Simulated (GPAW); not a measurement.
# σyy against uniaxial strain in fcc Pt (space group 225): C12 (GPAW, PBE)

```
Pt
1.0
    0.00000     1.98446     1.98446
    1.95469     0.00000     1.98446
    1.95469     1.98446     0.00000
Pt
1
Direct
  0.00000   0.00000   0.00000
```

Method of the run: PBE, GPAW PAW datasets PBE (gpaw-data 1.0.1) (plane waves; GPAW). Settings: mode = pw; ecut = 585 eV; xc = PBE; kpts = 38 38 38; mesh shift (steps) = 0 0 0; occupations.name = fermi-dirac; occupations.width = 0.05 eV; nbands = -7; convergence.density = 1e-06 e/electron; convergence.energy = 1e-06 eV/electron; symmetry.symmorphic = false; symmetry.tolerance = 0.0005; maxiter = 100. The cell above is the first row's. The rows stretch one cube axis (x) by the strain ε and hold the other two. Stress is positive in tension. In all rows the k mesh is held.

```csv
ε (%),σyy (GPa)
-1.5,?
-1.0,-2.23
-0.5,-1.08
0.0,0.03
0.5,1.09
1.0,2.11
1.5,3.09
```

Taking a parabola for σyy over the 6 complete rows: Least squares gives σyy = 0.027 + 2.1706·ε - 0.0864·ε². Residuals (row less fit): 0.000, 0.000, 0.003, -0.001, -0.001, 0.002; standard error 0.002 (degrees of freedom: 3). The slope at ε = 0, 2.1706 GPa per cent, gives C12 ≈ 100 × 2.1706 = 217 GPa, for the static lattice.

Estimate the missing σyy (ε = -1.5); what did the run itself give?

σyy = 0.027 + 2.1706 × (-1.5) - 0.0864 × (-1.5)² = -3.423 GPa. The calculation gives -3.42 GPa, which the fit meets to the printed digits. The row lies outside the fitted rows, so this is an extrapolation.

Carrying the step between the two nearest rows on in a straight line would have given -3.38, off by 0.04; series whose last step already gives the withheld value aren't shown. The reference cell has the volume at which an earlier scan in this program and functional put its minimum by a fit. The unstrained cell stands at a pressure of -0.03 GPa, and the constants belong to that pressure. Spin polarisation is off. Spin-orbit coupling is off. Without a gap such slopes are sensitive to mesh and smearing. 1 of the planned runs didn't end soundly and are left out. Cutoffs and mesh are single choices, not tested for convergence of this quantity. Series with a scatter that would blur these digits, or in which a gap closes, are not shown. Strain series were run only where this level's volume lies within 10 % of a first guess from the measured size.
